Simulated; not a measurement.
A run: SrCl2 with a change (biaxial strain +2.00 %, plane normal [001], relaxed out of plane); the program, PBE, PAW, cutoff 420 eV, without spin-orbit coupling.

Input:

Input:
```yaml
crystal:
  lattice:
    - [5.0783156901, 0, 0]
    - [0, 5.0783156901, 0]
    - [2.539157845, -2.539157845, 3.4852964185]
  atoms:
    - { symbol: Sr, position: [0, 0, 0] }
    - { symbol: Cl, position: [0.75, 0.75, 0.5] }
    - { symbol: Cl, position: [0.25, 0.25, 0.5] }
basis: { ecutwfc: 420, ecutrho_ratio: 4, xc_grid: 2, fft_grid_basis: typed }
kpoints: { mp_grid: { grid: [8, 8, 8] } }
hamiltonian:
  xc: pbe
  dispersion: none
  pseudopotentials: { kind: paw }
scf: { occupations: { method: fermi_dirac, width: 0.05 } }
relax: { f_tol: 0.005, max_steps: 50, cell: { stress_tol: 0.01, fix: [a, b, gamma] } }
output: { forces: true, stress: true }
checkpoint: { write: state.ck, write_every: 1000 }
```

Output (explanatory and most iteration lines left out):

```
Relaxation: its limit of steps is 50 (relax.max_steps)
Pseudopotential: Sr, paw, valence charge 10
Pseudopotential: Cl, paw, valence charge 7
Crystal: 3 atoms, lattice volume = 89.883 Å³
Basis set: ecut = 420 eV, 1787 PW (Γ), exchange–correlation on 72×72×72 points (8 copies of the dense FFT grid, shifted against one another)
Bands: 16, of which v1, the nominal top of the filled ones, is band 12 counted from 1 (11 counted from 0)
Symmetry: 16 space group operations
Space group: I4/mmm (ITA 139), of the structure as read, at distance tolerance 4.5e-5 Å
k-points: 59 of 512
Functional: x = pbe(κ = 0.804, μ = 0.2195149727645171), c = pbe(β = 0.06672455060314922)
SCF iter   1: F=—  HF=-5710.714776 eV  |F-HF|=—  |Δ(HF+E_count)|=         —  Δρ=4.00e-4  dr2=1.28e-4  ethr=1.77e-3  ⟨swp⟩=9.4  Hψ=6827  notcnv=0
SCF iter   2: F=—  HF=-5710.716185 eV  |F-HF|=—  |Δ(HF+E_count)|=   1.41e-3  Δρ=2.34e-4  dr2=3.85e-5  ethr=5.32e-7  ⟨swp⟩=3.2  Hψ=2792  notcnv=0
SCF 1 converged in 6 iterations: F = -5710.716254 eV  dr2 = 9.67e-8
relax step   1: F+E_penalty+E_count = -5710.71625441 eV  Δ(F+E_penalty+E_count) = +0.000e0 eV  max|allowed force component| = 1.366e-17 eV/Å  Δτ_max = 0.0000 Å  P = -0.921 GPa  Ω = 89.883 Å³  fix = [a, b, gamma]  reactions: a -1.398, b -1.398 GPa  (6 SCF iters, dr2 threshold 1.00e-7 eV, accepted)
Crystal: 3 atoms, lattice volume = 89.923 Å³
SCF iter   1: F=—  HF=-5710.716234 eV  |F-HF|=—  |Δ(HF+E_count)|=         —  Δρ=2.00e-5  dr2=6.65e-7  ethr=5.29e-9  ⟨swp⟩=3.1  Hψ=6982  notcnv=0
SCF iter   2: F=—  HF=-5710.716259 eV  |F-HF|=—  |Δ(HF+E_count)|=   2.52e-5  Δρ=1.07e-5  dr2=1.09e-7  ethr=2.77e-9  ⟨swp⟩=2.1  Hψ=1505  notcnv=0
SCF 2 converged in 4 iterations: F = -5710.716259 eV  dr2 = 5.60e-10
relax step   2: F+E_penalty+E_count = -5710.71625913 eV  Δ(F+E_penalty+E_count) = -4.720e-6 eV  max|allowed force component| = 1.366e-17 eV/Å  Δτ_max = 0.0000 Å  P = -0.934 GPa  Ω = 89.923 Å³  energy of the carried Pulay correction = -4.451e-7 eV  fix = [a, b, gamma]  reactions: a -1.404, b -1.404 GPa  (4 SCF iters, dr2 threshold 3.03e-9 eV, accepted)
Crystal: 3 atoms, lattice volume = 89.923 Å³
SCF iter   1: F=—  HF=-5710.716234 eV  |F-HF|=—  |Δ(HF+E_count)|=         —  Δρ=1.27e-6  dr2=1.82e-9  ethr=1.17e-7  ⟨swp⟩=4.4  Hψ=10246  notcnv=0
SCF iter   2: F=—  HF=-5710.716260 eV  |F-HF|=—  |Δ(HF+E_count)|=   2.58e-5  Δρ=7.42e-7  dr2=5.54e-10  ethr=7.58e-12  ⟨swp⟩=4.0  Hψ=2695  notcnv=0
SCF 3 converged in 6 iterations: F = -5710.716260 eV  dr2 = 4.34e-13
SCF converged after 6 iterations
Free energy (F): -5710.716260 eV
Internal energy: -5710.716260 eV  (E = F + TS)
E sigma→0 (E₀):  -5710.716260 eV
Fermi energy:    5.226249 eV
--- Forces (eV/Å), atoms counted from 1 ---
  atom   1  Sr     0.00000000     0.00000000     0.00000000
  atom   2  Cl     0.00000000     0.00000000    -0.00000000
  atom   3  Cl    -0.00000000    -0.00000000     0.00000000
--- Stress (GPa, compression-positive) ---
       -1.404183       0.000000      -0.000000
        0.000000      -1.404183       0.000000
       -0.000000       0.000000       0.006415
  P = ⅓ Tr σ = -0.9340 GPa (-9.340 kbar)
--- Relaxed structure (2 steps of the walk, 2 accepted, 1 SCFs on fresh bases) ---
  cell:  # Å, volume = 89.9233 Å³
    - [5.0783156901, 1.306581009942877e-22, 3.642674387896242e-11]
    - [1.3065810087786718e-22, 5.0783156901, -3.642674386273205e-11]
    - [2.539157845024989, -2.539157845024989, 3.486846119120913]
  atoms:
    - { symbol: Sr, position: [-3.950477181551116e-37, 1.1851431544488194e-36, 1.6515441197323775e-47] }
    - { symbol: Cl, position: [0.75, 0.7500000000000002, 0.5000000000000001] }
    - { symbol: Cl, position: [0.2499999999999999, 0.25000000000000006, 0.5000000000000001] }
```

No phonon test of stability was made. The cell was made from SrCl2 in the fluorite structure (space group Fm-3m, No. 225) by this change: biaxial strain +2.00 %, plane normal [001], relaxed out of plane.
